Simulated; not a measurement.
Consider Pb in the fcc (Cu type) structure (space group Fm-3m, No. 225; relaxed with 0.1 eV smearing).

```
CELL_PARAMETERS angstrom
      0.00000     2.46707     2.46707
      2.46707     0.00000     2.46707
      2.46707     2.46707     0.00000
ATOMIC_POSITIONS crystal
  Pb 0.00000 0.00000 0.00000
```

Cartesian axes are those of the cell as printed.

Calculations: PBEsol, no SOC.

Strains are applied to the cell and any free atomic positions relax; under biaxial strain the out-of-plane vector relaxes too.

One change was made to it. Results:

The energy goes up by 10 meV/atom; the shortest interatomic distance shrinks by 0.087 Å (3.489 Å → 3.402 Å).

Which of these changes matches the shifts?
A. biaxial strain −2.50 %, plane normal [111], relaxed out of plane
B. biaxial strain +2.50 %, plane normal [111], relaxed out of plane
C. biaxial strain +2.08 %, plane normal [111], relaxed out of plane
D. biaxial strain −2.08 %, plane normal [111], relaxed out of plane
E. biaxial strain +1.25 %, plane normal [111], relaxed out of plane

A, biaxial strain −2.50 %, plane normal [111], relaxed out of plane. For comparison, the energy relative to the base in the other runs: biaxial strain +1.25 %, plane normal [111], relaxed out of plane gives +2.1 meV/atom; biaxial strain −2.08 %, plane normal [111], relaxed out of plane gives +6.9 meV/atom; biaxial strain +2.50 %, plane normal [111], relaxed out of plane gives +7.9 meV/atom; biaxial strain +2.08 %, plane normal [111], relaxed out of plane gives +5.6 meV/atom.

Stability against distortions was not tested.
